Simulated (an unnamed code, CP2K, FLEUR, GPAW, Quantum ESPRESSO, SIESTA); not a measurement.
**a sheet of SnSe2 (3 atoms in the cell) computed with different codes at matched settings**

Self-consistent single point.

```yaml
crystal:
  lattice:
    - [3.81246, 0.00000, 0.00000]
    - [-1.90623, 3.30169, 0.00000]
    - [0.00000, 0.00000, 17.09974]
  atoms:
    - { symbol: Sn, position: [0.99910, 0.98688, 0.50141] }
    - { symbol: Se, position: [0.33572, 0.67534, 0.58580] }
    - { symbol: Se, position: [0.66518, 0.33778, 0.41279] }
```

All programs got the same cell, k-point mesh and kind of occupations (in the unnamed code's words: kpoints.mp_grid.grid = 5 5 1; scf.occupations.method = gaussian; scf.occupations.width = 0.0073 Ry); potentials, basis and cutoffs are each program's usual ones.

```csv
code,model,largest force (eV/Å),gap on the mesh (eV),cutoff
unnamed code,"PBE, default PAW files",1.762,1.253,default
Quantum ESPRESSO,"PBE, GBRV 1.5 ultrasoft (PBE) pseudopotentials",1.773,1.242,40 Ry
GPAW,"PBE, GPAW PAW datasets PBE (gpaw-data 1.0.1)",1.738,–,550 eV
CP2K,"PBE, GPW, DZVP-MOLOPT-SR-GTH basis, GTH-PBE potentials (GTH_POTENTIALS)",1.987,1.256,grid 400 Ry
FLEUR,"PBE, all-electron FLAPW (FLEUR, film geometry), scalar-relativistic valence",1.827,1.284,Kmax 3.5 1/bohr
SIESTA,"GGA PBE, numerical atomic orbitals DZP, PseudoDojo PBE standard norm-conserving potentials (rewritten from UPF to PSML)",2.413,1.336,grid 350 Ry
```

Size of the force on each atom (eV/Å): Sizes of forces hide their directions.

```
code                Sn1    Se2    Se3
----------------  -----  -----  -----
unnamed           0.870  1.762  1.091
Quantum ESPRESSO  0.874  1.773  1.100
GPAW              0.871  1.738  1.065
CP2K              0.915  1.987  1.281
FLEUR             0.894  1.827  1.145
SIESTA            0.949  2.413  1.721
```

A dash marks a value that a program does not give, or that is left out as unsure.

No gap is tabulated for GPAW: it is not read from that output, or partly filled or unconverged empty levels leave it unsure.

Gaps are read on the mesh. Another mesh or the band path gives a smaller gap, so these values are not converged in the mesh.

The spread over the programs that give each value: largest force within 0.675 eV/Å; gap on the mesh within 0.094 eV.

The starting cell was generated: these elements placed on a structure prototype, without a prior relaxation; it need not be a known phase or ordering of this composition. Its atoms were displaced at random. On the unnamed code's run: In the base run, forces exceed 1 eV/Å. Another mesh or the band path of this cell gives a smaller gap, so this value is not converged in the mesh.

Why do the programs differ, and what cannot be compared?

Differences of this kind can come from the potentials, where these differ, and from what each basis and cutoff leave unconverged. The valence holds different numbers of electrons (unnamed code 46, Quantum ESPRESSO 26, GPAW 26, CP2K 16, FLEUR 46, SIESTA 46). The zero of total energies and Fermi levels follows the potentials and each program's conventions, so they are not compared here. CP2K and SIESTA use small atom-centred bases, whose incompleteness enters pressures, forces and empty levels differently from a plane-wave cutoff. FLEUR treats all electrons, but the usual bases taken here (sphere radii, linearisation, local orbitals, empty states) were not tested for convergence, so the values are no reference for the others. The unnamed code's smearing width was typed in Ry to four decimals, so it matches the others to a few per cent. In the force vectors, CP2K (by 0.227) and SIESTA (by 0.655) lie more than 0.08 eV/Å from the median of the plane-wave programs.

Left out of this page: ABINIT (with a known weakness of the program).

Keys are those of the unnamed code.
